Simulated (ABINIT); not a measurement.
A self-consistent single point of a (100) slab of Li3N (cut from a parent of space group no. 191; 8 atoms in the cell) with ABINIT.

Computed with PBE, norm-conserving pseudopotentials (PseudoDojo nc-sr-05 PBE standard) (plane waves; ABINIT).

The change in words: vacuum of 30 angstrom (first run: 14 Å). Reference geometry:
```yaml
crystal:
  lattice:
    - [3.63175, 0.00000, 0.00000]
    - [0.00000, 3.85065, 0.00000]
    - [0.00000, 0.00000, 19.24192]
  atoms:
    - { symbol: Li, position: [0.00000, 0.00000, 0.36379] }
    - { symbol: Li, position: [0.00000, 0.00000, 0.47276] }
    - { symbol: Li, position: [0.50000, 0.50000, 0.41828] }
    - { symbol: N, position: [0.50000, 0.00000, 0.41828] }
    - { symbol: Li, position: [0.50000, 0.00000, 0.52724] }
    - { symbol: Li, position: [0.50000, 0.00000, 0.63621] }
    - { symbol: Li, position: [0.00000, 0.50000, 0.58173] }
    - { symbol: N, position: [0.00000, 0.00000, 0.58173] }
```

Reference input (self-consistent single point, DFT, PBE, plane waves, norm-conserving pseudopotentials (PseudoDojo nc-sr-05 PBE standard)): pseudos = [Li.upf, N.upf]; ecut = 1143 eV; occopt = 3; tsmear = 0.01 eV; ngkpt = 3 3 1; nshiftk = 1; shiftk = 0 0 0; potentials = PseudoDojo nc-sr-05 PBE standard; nband = 19; kptopt = 1; nstep = 50; toldfe = 1e-09 Ha. This run's input differs from it in these lines:

```diff
@@ -3,3 +3,3 @@
 pseudos "Li.upf, N.upf"
-acell 3.6317500000 3.8506500000 19.2419170000 Angstrom
+acell 3.6317500000 3.8506500000 35.2419220000 Angstrom
 rprim
@@ -13,10 +13,10 @@
 xred
-         0.0000000000    0.0000000000    0.3637890000
-         0.0000000000    0.0000000000    0.4727575000
-         0.5000000000    0.5000000000    0.4182725000
-         0.5000000000    0.0000000000    0.4182725000
-         0.5000000000    0.0000000000    0.5272425000
-         0.5000000000    0.0000000000    0.6362110000
-         0.0000000000    0.5000000000    0.5817275000
-         0.0000000000    0.0000000000    0.5817275000
+         0.0000000000    0.0000000000    0.4256290000
+         0.0000000000    0.0000000000    0.4851270000
+         0.5000000000    0.5000000000    0.4553790000
+         0.5000000000    0.0000000000    0.4553790000
+         0.5000000000    0.0000000000    0.5148760000
+         0.5000000000    0.0000000000    0.5743710000
+         0.0000000000    0.5000000000    0.5446240000
+         0.0000000000    0.0000000000    0.5446240000
 ecut 1143 eV
```

Output (repeated stretches shortened):

```
--- !BeginCycle
solver: {iscf: 7, nstep: 50, nline: 4, wfoptalg: 0, }
tolerances: {toldfe: 1.00E-09, }
...

     iter   Etot(hartree)      deltaE(h)  residm     vres2
 ETOT  1  -63.028526587121    -6.303E+01 4.189E-01 2.711E+04
 ETOT  2  -62.792431591098     2.361E-01 3.651E-03 1.876E+04
 ETOT  3  -63.962694837361    -1.170E+00 6.710E-03 2.081E+04
 ETOT  4  -64.008817315885    -4.612E-02 2.964E-03 1.651E+04
 ETOT  5  -64.032475478778    -2.366E-02 2.075E-03 1.164E+04
   [... 41 lines left out ...]
 ETOT 47  -64.053570868452    -9.373E-08 6.034E-09 2.964E-01
 ETOT 48  -64.053570690275     1.782E-07 4.838E-08 3.819E-01
 ETOT 49  -64.053570876119    -1.858E-07 8.210E-09 3.827E-01
 ETOT 50  -64.053570608140     2.680E-07 5.429E-07 3.871E-01

 Cartesian components of stress tensor (hartree/bohr^3)
  sigma(1 1)=  5.06398666E-05  sigma(3 2)=  0.00000000E+00
  sigma(2 2)=  2.27542706E-08  sigma(3 1)=  0.00000000E+00
  sigma(3 3)= -1.18266314E-06  sigma(2 1)=  0.00000000E+00
 scprqt:  WARNING -
  nstep=   50 was not enough SCF cycles to converge;
  maximum energy difference=  2.680E-07 exceeds toldfe=  1.000E-09

 ----iterations are completed or convergence reached----

 reduced coordinates (array xred) for    8 atoms
      -0.000000000000      0.000000000000      0.425629000000
      -0.000000000000      0.000000000000      0.485125500000
   [... lines left out ...]
 Fermi (or HOMO) energy (eV) =  -1.82894   Average Vxc (eV)=  -2.00403
   [... lines left out ...]
 prteigrs : prtvol=0 or 1, do not print more k-points.

--- !EnergyTerms
kinetic             :  4.53365278945269E+01
hartree             :  3.90967474198294E+02
xc                  : -1.62726309481830E+01
Ewald energy        :  3.46945536246335E+02
psp_core            :  2.26300808879446E-01
local_psp           : -8.01551130754440E+02
non_local_psp       : -2.97056480535512E+01
internal            : -6.40535706081398E+01
'-kT*entropy'       :  4.39037523236467E-16
total_energy        : -6.40535706081398E+01
total_energy_eV     : -1.74298629742171E+03
band_energy         : -2.38266988805267E+01
...

-Cartesian components of stress tensor (GPa)         [Pressure= -4.8525E-01 GPa]
- sigma(1 1)=  1.48987606E+00  sigma(3 2)=  0.00000000E+00
- sigma(2 2)=  6.69453640E-04  sigma(3 1)=  0.00000000E+00
- sigma(3 3)= -3.47951451E-02  sigma(2 1)=  0.00000000E+00

 Calculation completed.
```

The run ended unconverged after 50 iterations. 

The starting cell has typed, rounded lattice constants, without a prior relaxation at this level. The slab is cut from that crystal, and its faces are unrelaxed. Its lattice was rescaled by up to half a per cent.

Cost on one core of a shared machine: roughly 8 min.
